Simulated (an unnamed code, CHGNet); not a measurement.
For fluorite CoSi2, the machine-learned potential CHGNet-r²SCAN (trained on r²SCAN data) gives:

```
Item                                    Result
------------------------------  --------------
equilibrium lattice constant a         5.317 Å
formation enthalpy              -0.442 eV/atom
```

**Question.** What does HSE06 (PAW; the unnamed code) give for the same quantities?

**Answer.** 
- lattice constant a: 5.296 Å (falls by 0.4 %)
- formation enthalpy: -0.359 eV/atom (moves by +0.083 eV/atom)

For comparison: lattice constant a 5.365 Å (measured, room temperature, no zero-point or thermal correction; as tabulated in Hegde and Bowen (2014), arXiv:1405.1317); formation enthalpy -0.362 ± 0.01 eV/atom (measured, 298 K, copied from a table, unchecked, not corrected to a static lattice; as tabulated in Wang et al. (2021), doi:10.1038/s41598-021-94550-5).

Changes are worked out from the printed values.

Unless a cell is named, each level is at its own relaxed cell (CHGNet-r²SCAN 12.53, HSE06 12.38 Å³/atom).

The crystal itself was run without spin with HSE06; a magnetic state was not tried in these runs.

Caveats: exact exchange on metals is sensitive to the k mesh and can open a false gap (HSE06); the run warned that the count of filled bands differs between k points (HSE06). The unnamed code's density-functional and Hartree–Fock values are scalar-relativistic unless marked +SOC, with PAW data made under PBE.
